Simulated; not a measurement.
Starting geometry of a relaxation of a model of amorphous Ge22Sb7Te18C4, as a machine-learned potential (CHGNet) left it. It is a model cell: composition and starting density were chosen by hand, and all elements were melted together.

```xyz
51
Lattice="11.2315 0.0000 0.0000 0.0000 11.2315 0.0000 0.0000 0.0000 11.2315" Properties=species:S:1:pos:R:3 pbc="T T T"
Ge     9.7018     1.5528     3.2514
Ge     8.6332     8.3997     4.2911
Ge     2.0075    10.4855     2.0713
Ge     5.8591     9.1312     2.4359
Ge    10.7607     7.6871     2.3788
Ge     2.7700     6.4600     7.8437
Ge    10.9690     2.9804     9.7627
Ge     4.7543     5.6347     9.3466
Ge    10.1606     8.4196    11.1820
Ge     0.6004     8.5119     5.5861
Ge    11.1745    10.8135     3.4708
Ge     7.2028     1.7544     9.1005
Ge     9.4364     1.9528     0.7624
Ge     6.1572     5.1883     3.2905
Ge     8.1737     4.1369     1.0319
Ge     5.1423     3.4387     6.6642
Ge     9.3329     0.9676     6.9541
Ge     3.0643     9.3294     5.7001
Ge     4.8738     5.2824     0.6219
Ge     3.9643    10.3130     3.6191
Ge     5.3672     2.1759     1.6774
Ge     2.3939     4.4565     9.5846
Sb     4.5429     8.1921     0.1685
Sb     5.6997     8.7697     6.9739
Sb     3.7633    10.7301     8.0012
Sb     8.1931     5.2361     9.8600
Sb    10.4180     8.3389     7.9453
Sb     9.1731     5.5416     3.1228
Sb     1.0644     5.4699     5.8004
Te     1.9231     8.6545     9.2424
Te     2.2312     7.7268     2.0437
Te    10.4093     3.6547     7.1884
Te     0.6207     0.1140     6.0091
Te     7.4131    10.5762     5.5678
Te     0.6418     0.7973    11.1912
Te     2.9091     2.3953     7.8489
Te     0.2311     3.6195     3.5334
Te     7.4744     0.1116     1.9485
Te     5.1007     0.7499    10.3858
Te     8.9577    10.5775     9.2079
Te     7.4846     7.8816     0.2738
Te     7.4625     3.4999     4.8655
Te     8.0105     7.0392     6.8405
Te     4.2539     1.6318     4.1936
Te     3.9951     5.6756     5.2993
Te    11.0670     5.6382    10.6558
Te     2.9157     3.5379     0.9506
C      6.2053     4.0799     1.5507
C      6.8955     3.6864     9.0135
C      5.7553     4.2086     8.3882
C     10.5902     8.9329     4.0001
```

Calculation: PBE-D3(BJ), scalar-relativistic without spin-orbit coupling, PAW (unnamed code default set, large-core Te) (plane waves to 420 eV). Sampling: one k-point at (1/4, 1/4, 1/4); Fermi-Dirac width 0.05 eV; collinear spin, started from a total moment of 1 μB (the moments died out). One k-point is coarse where levels lie close to the Fermi energy, as here: forces can move by some tenths of an eV/Å on a denser mesh. The cell may change its volume and shape.

Neighbours within Ge-Ge 2.85 Å, Ge-Sb 2.98 Å, Ge-Te 3.06 Å, Ge-C 2.34 Å, Sb-Sb 3.16 Å, Sb-Te 3.36 Å, Sb-C 2.58 Å, Te-Te 3.31 Å, Te-C 2.57 Å, C-C 1.82 Å count as bonded.

Question: What does the relaxation do?

Answer: The energy falls by 169 meV/atom in 51 steps, and the largest force component goes from 2.48 to 0.024 eV/Å. The calculation finished and met its thresholds. The volume changes by -5.7 %, to 1335.9 Å³ (the energy change holds a step of up to some meV/atom where a fresh plane-wave basis is taken at the new cell). Stress components of up to 0.0 GPa stay. Mean coordination at one set of cut-offs (metal atoms count anions alone where O, N, F or Cl are present): Ge 3.86 to 3.73, Sb 4.00 to 4.29, Te 3.17 to 3.00, C 3.50 to 3.50.

Question: How do the atoms move (Å, apart from the cell's own change and a common shift)?

Answer: 
```
atom     dx     dy     dz
----  -----  -----  -----
Ge9    0.40   2.45   0.38
Ge10  -1.26  -1.28  -0.80
Ge18   1.05  -1.29   0.00
Te35   1.37  -0.80  -0.20
Te38  -1.36   0.46  -0.11
Ge21   0.21   0.62   1.28
Ge5   -0.79   0.65  -0.67
Ge13  -1.08   0.03   0.01
Ge4    0.46  -0.72   0.28
Ge2   -0.48   0.72   0.12
Sb23  -0.43   0.06   0.75
Sb26  -0.33   0.75   0.14
Sb24   0.41  -0.24   0.66
C51   -0.68   0.00  -0.42
Ge17   0.55  -0.14  -0.55
Te41   0.02   0.75   0.21
Te44  -0.75   0.06   0.17
C48   -0.19   0.61   0.40
Te40   0.52  -0.30  -0.33
Sb27   0.62  -0.20  -0.11
Sb29   0.27  -0.60   0.03
Te39   0.17  -0.28  -0.56
Ge14   0.29   0.50   0.29
Ge22  -0.53  -0.35  -0.06
Te43   0.43  -0.11  -0.45
Te31  -0.41  -0.40   0.27
Te34  -0.43   0.44   0.10
Ge12   0.59   0.16   0.14
Te45   0.31  -0.34  -0.36
Te37   0.15  -0.11  -0.54
Ge3    0.08  -0.36   0.43
Sb25   0.27  -0.29  -0.39
Te33   0.34  -0.41  -0.15
Ge15  -0.45   0.26   0.16
Te30   0.45  -0.24   0.18
Sb28   0.44  -0.06  -0.30
Ge16   0.01  -0.35   0.37
Ge20   0.44  -0.02   0.22
Te46  -0.32   0.30  -0.13
Ge8    0.24   0.18  -0.30
Te36  -0.38   0.01  -0.11
Ge7   -0.20   0.17   0.28
C49    0.16   0.28   0.13
Te42   0.09  -0.32  -0.05
Te47   0.13  -0.20  -0.21
Ge19  -0.13   0.23  -0.15
Te32  -0.27   0.03   0.05
C50    0.13   0.02   0.13
Ge11  -0.02  -0.16  -0.09
Ge1   -0.03  -0.06  -0.16
Ge6   -0.08  -0.11   0.05
```
